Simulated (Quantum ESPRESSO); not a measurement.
# Several settings converged on ZnNi (P4mm, 2 atoms in the cell)

```
CELL_PARAMETERS angstrom
      2.88046     0.00000     0.00000
      0.00000     2.88046     0.00000
      0.00000     0.00000     2.88046
ATOMIC_POSITIONS crystal
  Zn 0.50000 0.50000 0.51736
  Ni 0.00000 0.00000 0.00000
```

Base method: PBEsol, SSSP 1.1.2 efficiency (PBE) pseudopotentials (plane waves; Quantum ESPRESSO).

Base settings: ecutwfc = 50 Ry; ecutrho = 400 Ry; occupations = smearing; smearing = gaussian; degauss = 0.0073499 Ry; input_dft = pbesol; potentials = {Zn: Zn_pbe_v1.uspp.F.UPF, Ni: ni_pbe_v1.4.uspp.F.UPF}; K_POINTS = automatic 7 7 7 0 0 0; conv_thr = 1e-09 Ry.

The count of work is k-points × plane waves × bands × iterations; it is no time. Core times come from one kind of shared machine, to one figure; runs under 30 s give none.

**Shifted k-point meshes**

Only quantities that move along the ladder and can be compared are tabulated.

| K_POINTS | free energy less the last step's (meV/atom) | pressure (GPa) | largest difference of a force vector from the last step's (eV/Å) | count of work / last |
|---|---|---|---|---|
| automatic 2 2 2 1 1 1 | -499.95 | -15.30 | 0.047 | 0.0014 |
| automatic 4 4 4 1 1 1 | 35.05 | -6.11 | 0.000 | 0.0098 |
| automatic 6 6 6 1 1 1 | 19.06 | -6.60 | 0.005 | 0.028 |
| automatic 8 8 8 1 1 1 | 7.80 | -6.85 | 0.003 | 0.066 |
| automatic 10 10 10 1 1 1 | 3.00 | -6.93 | 0.002 | 0.11 |
| automatic 22 22 22 1 1 1 | 0.00 | -6.94 | 0.000 | 1.0 |

Coarsest K_POINTS that holds the forces within 0.01 eV/Å of the last step, with all finer ones: automatic 4 4 4 1 1 1, at 0.0098 of the last step's count of work; the step before is off by 0.047 eV/Å.

Coarsest K_POINTS that holds the pressure within 0.1 GPa of the last step, with all finer ones: automatic 8 8 8 1 1 1, at 0.066 of the last step's count of work; the step before is off by 0.34 GPa.

Coarsest K_POINTS that holds the free energy within 5 meV/atom: not settled: the last two steps still differ by 3.0 meV/atom, over half the tolerance, so the ladder does not show it.

**The width of Fermi-Dirac smearing**

In this ladder: smearing = fermi-dirac; K_POINTS = automatic 12 12 12 0 0 0.

Narrow widths need finer meshes than wide ones, so the last steps can hold mesh noise.

Only quantities that move along the ladder and can be compared are tabulated; pressure and forces are left out, as mesh noise rules them at narrow widths.

| degauss | free energy less the last step's (meV/atom) | energy extrapolated to zero width less the last step's (meV/atom) | core time / last (rough) |
|---|---|---|---|
| 0.073499 Ry | -992.76 | -30.83 | 0.9 |
| 0.036749 Ry | -235.96 | 18.01 | 1.0 |
| 0.02205 Ry | -71.39 | 7.67 | 1 |
| 0.0073499 Ry | 0.00 | 0.00 | 1 |

Widest degauss that holds the energy extrapolated to zero width within 2 meV/atom: not settled: the last two steps still differ by 7.7 meV/atom, over half the tolerance, so the ladder does not show it.

Widest degauss that holds the free energy within 5 meV/atom: not settled: the last two steps still differ by 71 meV/atom, over half the tolerance, so the ladder does not show it.

The extrapolation to zero width removes most of the smearing's effect on the energy.

**The SCF threshold**

The mesh stays at the base's, so the ladder's end is converged at best in this setting alone.

Only quantities that move along the ladder and can be compared are tabulated.

```tsv
conv_thr	free energy less the last step's (meV/atom)	largest difference of a force vector from the last step's (eV/Å)
0.0073 Ry	12.33	0.019
7.3e-05 Ry	0.04	0.004
7.3e-07 Ry	0.00	0.002
7.3e-09 Ry	0.00	0.000
1e-09 Ry	0.00	0.000
7.3e-14 Ry	0.00	0.000
```

Coarsest conv_thr that holds the forces within 0.01 eV/Å of the last step, with all finer ones: 7.3e-05 Ry; the step before is off by 0.019 eV/Å.

Coarsest conv_thr that holds the free energy within 5 meV/atom of the last step, with all finer ones: 7.3e-05 Ry; the step before is off by 12 meV/atom.

On the base run: the starting cell comes from a database of computed structures (which also holds hypothetical and non-ambient phases and stackings), without a prior relaxation at this level. Its lattice was rescaled by up to half a per cent. One atom was moved a little off its site on purpose. Spin polarisation is off. In the base run, with a pressure of about -7 GPa the cell is away from its equilibrium volume at this level.

Left out of this page: 2 runs of the series outside the window shown, repeating another row's setting, or not comparable.
